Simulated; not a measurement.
Step 4 of a relaxation of a melt-quenched model of amorphous Al₃₀O₃₃N₈. It is a model cell: composition and starting density were chosen by hand, and all elements were melted together.

```
CELL_PARAMETERS angstrom
      9.58116    -0.12234     0.01303
     -0.12234     9.38165     0.16826
      0.01303     0.16826     9.37044
ATOMIC_POSITIONS crystal
  Al 0.20140 0.35427 0.93184
  Al 0.90685 0.45646 0.07998
  Al 0.54237 0.36886 0.22512
  Al 0.99717 0.51590 0.74608
  Al 0.78984 0.85176 0.51808
  Al 0.23828 0.51632 0.17367
  Al 0.74672 0.26942 0.92021
  Al 0.50205 0.50958 0.51291
  Al 0.34559 0.19343 0.57496
  Al 0.55438 0.95163 0.02330
  Al 0.56333 0.08537 0.42704
  Al 0.69961 0.29413 0.62864
  Al 0.54163 0.75973 0.72494
  Al 0.16491 0.40215 0.53397
  Al 0.04658 0.77713 0.97316
  Al 0.52736 0.11609 0.78908
  Al 0.79177 0.66036 0.84185
  Al 0.06662 0.85393 0.68007
  Al 0.83993 0.52843 0.43025
  Al 0.81544 0.24033 0.30626
  Al 0.08618 0.02643 0.42597
  Al 0.99521 0.10468 0.10570
  Al 0.82789 0.78858 0.17661
  Al 0.52870 0.46806 0.92241
  Al 0.32808 0.13530 0.22774
  Al 0.29662 0.71439 0.46092
  Al 0.95008 0.16166 0.61453
  Al 0.58364 0.74891 0.32567
  Al 0.26432 0.04357 0.91787
  Al 0.27806 0.86022 0.18171
  O  0.59705 0.33638 0.80500
  O  0.18850 0.71779 0.09759
  O  0.17640 0.84351 0.52275
  O  0.59980 0.63863 0.87166
  O  0.83618 0.21816 0.75488
  O  0.17581 0.00150 0.25596
  O  0.63614 0.40870 0.06276
  O  0.99258 0.50078 0.55263
  O  0.35036 0.32666 0.21359
  O  0.14757 0.17118 0.99867
  O  0.39386 0.78727 0.30708
  O  0.49875 0.91466 0.82864
  O  0.85214 0.46857 0.87249
  O  0.83345 0.25356 0.49648
  O  0.87570 0.25059 0.06065
  O  0.09649 0.44301 0.06992
  O  0.62837 0.90980 0.43557
  O  0.94848 0.91615 0.07333
  O  0.53790 0.54275 0.32015
  O  0.14399 0.40973 0.75799
  O  0.34203 0.16466 0.78961
  O  0.86654 0.43055 0.27053
  O  0.35853 0.38455 0.55008
  O  0.64617 0.83235 0.14318
  O  0.63861 0.10540 0.94738
  O  0.21577 0.55311 0.37019
  O  0.95142 0.11179 0.29092
  O  0.88176 0.65708 0.05459
  O  0.34991 0.46987 0.97721
  O  0.14774 0.91279 0.84920
  O  0.72860 0.77420 0.68803
  O  0.37581 0.09424 0.40969
  O  0.68719 0.47336 0.55049
  N  0.80185 0.71897 0.36728
  N  0.55524 0.15975 0.60310
  N  0.13737 0.19784 0.53965
  N  0.62789 0.20614 0.28711
  N  0.37714 0.00396 0.07961
  N  0.98603 0.70422 0.79286
  N  0.44198 0.67624 0.58358
  N  0.94317 0.96777 0.56914
```

Calculation: PBE, scalar-relativistic without spin-orbit coupling (plane waves to 420 eV, PAW). Sampling: the zone centre alone; Fermi-Dirac width 0.02 eV; no spin polarisation.

**Question.** List the forces that the calculation returns.

**Answer.** 
| atom | Fx | Fy | Fz |
|---|---|---|---|
| Al1 | -0.04 | 0.40 | 0.00 |
| Al2 | -0.19 | -0.16 | 0.03 |
| Al3 | 0.28 | 0.02 | 0.14 |
| Al4 | -0.05 | -0.12 | -0.23 |
| Al5 | -0.03 | 0.01 | 0.10 |
| Al6 | 0.12 | -0.13 | 0.10 |
| Al7 | -0.16 | 0.14 | 0.22 |
| Al8 | 0.16 | -0.11 | 0.09 |
| Al9 | 0.21 | -0.11 | 0.34 |
| Al10 | 0.01 | -0.05 | -0.42 |
| Al11 | -0.04 | 0.00 | 0.23 |
| Al12 | -0.09 | -0.23 | -0.01 |
| Al13 | 0.08 | 0.17 | 0.23 |
| Al14 | 0.08 | 0.25 | -0.12 |
| Al15 | 0.05 | -0.10 | -0.29 |
| Al16 | 0.06 | -0.01 | 0.00 |
| Al17 | -0.14 | -0.02 | 0.11 |
| Al18 | -0.09 | -0.01 | -0.02 |
| Al19 | -0.01 | 0.09 | 0.23 |
| Al20 | 0.05 | 0.01 | -0.03 |
| Al21 | -0.24 | 0.26 | 0.06 |
| Al22 | -0.07 | -0.15 | 0.25 |
| Al23 | -0.03 | 0.17 | 0.11 |
| Al24 | -0.05 | 0.00 | -0.19 |
| Al25 | 0.16 | -0.13 | 0.24 |
| Al26 | 0.05 | 0.14 | 0.26 |
| Al27 | -0.26 | 0.09 | -0.01 |
| Al28 | 0.09 | 0.13 | 0.04 |
| Al29 | -0.27 | 0.09 | -0.25 |
| Al30 | 0.12 | 0.22 | 0.00 |
| O31 | 0.05 | 0.07 | 0.00 |
| O32 | 0.00 | -0.10 | 0.18 |
| O33 | 0.17 | -0.18 | -0.02 |
| O34 | 0.10 | -0.09 | 0.06 |
| O35 | 0.10 | 0.03 | 0.14 |
| O36 | -0.04 | -0.06 | -0.09 |
| O37 | 0.12 | -0.02 | 0.03 |
| O38 | -0.23 | 0.02 | 0.10 |
| O39 | -0.24 | 0.19 | -0.06 |
| O40 | 0.11 | 0.08 | 0.02 |
| O41 | -0.20 | -0.12 | -0.18 |
| O42 | 0.07 | -0.22 | 0.24 |
| O43 | 0.06 | -0.05 | 0.03 |
| O44 | 0.00 | -0.09 | -0.18 |
| O45 | 0.05 | 0.11 | 0.03 |
| O46 | 0.04 | 0.04 | 0.01 |
| O47 | 0.05 | -0.01 | -0.02 |
| O48 | -0.01 | -0.07 | 0.08 |
| O49 | -0.10 | -0.07 | -0.10 |
| O50 | 0.03 | -0.03 | 0.20 |
| O51 | 0.06 | -0.30 | -0.05 |
| O52 | 0.01 | 0.00 | -0.07 |
| O53 | 0.01 | -0.04 | -0.08 |
| O54 | -0.15 | -0.02 | -0.04 |
| O55 | 0.15 | 0.11 | -0.04 |
| O56 | 0.02 | -0.03 | -0.14 |
| O57 | 0.02 | 0.06 | -0.11 |
| O58 | -0.07 | 0.00 | -0.07 |
| O59 | -0.13 | -0.15 | -0.13 |
| O60 | 0.18 | 0.10 | 0.15 |
| O61 | 0.05 | 0.02 | -0.20 |
| O62 | -0.03 | 0.05 | -0.13 |
| O63 | -0.05 | 0.05 | -0.08 |
| N64 | 0.00 | -0.10 | -0.11 |
| N65 | -0.09 | -0.13 | -0.08 |
| N66 | -0.09 | -0.17 | -0.16 |
| N67 | -0.08 | 0.28 | -0.22 |
| N68 | 0.04 | 0.03 | -0.12 |
| N69 | 0.13 | 0.04 | 0.10 |
| N70 | -0.01 | -0.02 | -0.14 |
| N71 | 0.14 | -0.06 | 0.05 |
(forces in eV/Å)
